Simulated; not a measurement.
The reference is Bi$_{2}$Te$_{3}$ in the Bi2Te3 type structure (space group R-3m, No. 166; a = 4.387 Å, c = 30.286 Å (hexagonal axes)).

The other end (x = 1) is Sb$_{2}$Te$_{3}$ (space group R-3m, No. 166): 31.49 Å³/atom, gap 0.09 eV.

All numbers come from PBE-D3(BJ)/PAW, scalar-relativistic without spin-orbit coupling.

Before the change:

The band gap is 0.26 eV. The volume per atom is 33.65 Å³.

Modification: Sb replaces 25.0 % of the Bi, ordered in a cell of 10 atoms (starting symmetry Cm) and fully relaxed.

Tabulated Pauling electronegativity and covalent radius: Bi 2.02, 1.48 Å; Sb 2.05, 1.39 Å.

Starting cell:

```yaml
crystal:
  lattice:
    - [-4.36344, 0.00000, 0.00000]
    - [0.00000, -7.55770, 0.00000]
    - [2.18172, 1.25962, 10.04077]
  atoms:
    - { symbol: Bi, position: [0.60022, 0.20007, 0.20044] }
    - { symbol: Bi, position: [0.10022, 0.70007, 0.20044] }
    - { symbol: Sb, position: [0.89978, 0.29993, 0.79956] }
    - { symbol: Bi, position: [0.39978, 0.79993, 0.79956] }
    - { symbol: Te, position: [0.00000, 0.00000, 0.00000] }
    - { symbol: Te, position: [0.50000, 0.50000, 0.00000] }
    - { symbol: Te, position: [0.31402, 0.10467, 0.62804] }
    - { symbol: Te, position: [0.81402, 0.60467, 0.62804] }
    - { symbol: Te, position: [0.18598, 0.39533, 0.37196] }
    - { symbol: Te, position: [0.68598, 0.89533, 0.37196] }
```

Question: What does the calculation give for the band gap and volume per atom after the change?

Answer: The band gap falls by 0.09 eV (0.26 eV → 0.17 eV); the volume per atom decreases by 0.527 Å³ to 33.13 Å³.

These are small ordered cells, not random alloys; other orderings at the same x differ. Spin-orbit coupling, missing from the scalar runs, can matter with Bi, Sb and Te. No phonon test of stability was made. A zero or small gap of Bi3SbTe6, Bi2Te3 and Sb2Te3 can be the functional's error rather than a property of the material.
